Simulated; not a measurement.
Base system: SnS₂ in the CdI2 type structure (space group P-3m1, No. 164; a = 3.669 Å, c = 5.808 Å; layered, stacked along the Cartesian z axis). Axes: x lies along a and z along c of the hexagonal cell.

Method: PBE-D3(BJ) (PAW; 420 eV plane waves; no spin-orbit coupling), earlier PAW set.

Base values:

| Property | Value |
|---|---|
| Band gap | 1.27 eV |
| Smallest direct gap | 1.70 eV |
| Gap character | indirect, K–Γ (87 % along) → k = (0, 0.400, 1/3) in the run's primitive reciprocal basis |

Now apply this change: biaxial strain −2.63 %, plane normal [001], relaxed out of plane (Cartesian); in-plane vectors clamped, the third vector and the atoms free.

Question: What happens to the in-plane stress, band gap, smallest direct gap, out-of-plane strain and gap character?

Answer: The mean in-plane stress (compression positive) is +4.3 GPa; the band gap increases by 0.11 eV, from 1.27 eV to 1.38 eV; the smallest direct gap grows by 0.20 eV, from 1.70 eV to 1.90 eV; the out-of-plane strain is +2.16 %; the gap character goes from indirect, K–Γ (87 % along) → k = (0, 0.400, 1/3) in the run's primitive reciprocal basis to indirect, k = (0, 0.100, 0.167) in the run's primitive reciprocal basis → L–M (33 % along).

No phonon test of stability was made.
